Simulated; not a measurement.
```xyz
5
Lattice="4.2704 0.0000 0.0000 -2.1352 3.6983 0.0000 0.0000 0.0000 17.4422" Properties=species:S:1:pos:R:3 pbc="T T T"
Sr     0.0000     0.0000     0.0025
Sr     0.0000     4.9310     3.4917
Sr     0.0000     2.4655     6.9769
Sr     0.0000     0.0000    10.4621
Sr     0.0000     4.9310    13.9512
```

Computed with PBE (plane waves to 420 eV, PAW). No spin–orbit coupling. Its k-point mesh 27×27×10, Fermi–Dirac width 0.1 eV.

Which polytype is this, and how does it compare with the cubic form?

Sr 5H (hccch), stacking ACBAC, hexagonality 40 %, space group P-3m1 (a stacking that need not occur in nature); +2 meV/atom against 3C, layer spacing over a = 0.8169 (ideal 0.8165).
